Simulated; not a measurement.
Response to strain in Lu

The parent structure is Lu in the hcp (Mg type) structure (space group P6_3/mmc, No. 194; relaxed with 0.1 eV smearing).

```xyz
2
Lattice="3.5062 0.0000 0.0000 -1.7531 3.0364 0.0000 0.0000 0.0000 5.4820" Properties=species:S:1:pos:R:3 pbc="T T T"
Lu     1.7531     1.0121     4.1115
Lu     0.0000     2.0243     1.3705
```

Cartesian axes are those of the cell as printed.

Strains are applied to the cell and any free atomic positions relax.

Calculations: Kohn–Sham DFT with the PBE functional, run with PAW and 420 eV plane waves, spin-orbit coupling left out.

Candidates:
(a) uniaxial strain ε_zz = +1.00 %
(b) uniaxial strain ε_zz = +2.00 %
(c) uniaxial strain ε_zz = −1.50 %
(d) uniaxial strain ε_zz = −3.00 %

Notes on the quantities. energy relative to the base: free energy F.

### Question
Order them by energy relative to the base, highest first.

### Answer
(d) uniaxial strain ε_zz = −3.00 % (+7.9 meV/atom), (b) uniaxial strain ε_zz = +2.00 % (+3.2 meV/atom), (c) uniaxial strain ε_zz = −1.50 % (+1.9 meV/atom), (a) uniaxial strain ε_zz = +1.00 % (+0.8 meV/atom)

Stability against distortions was not tested.
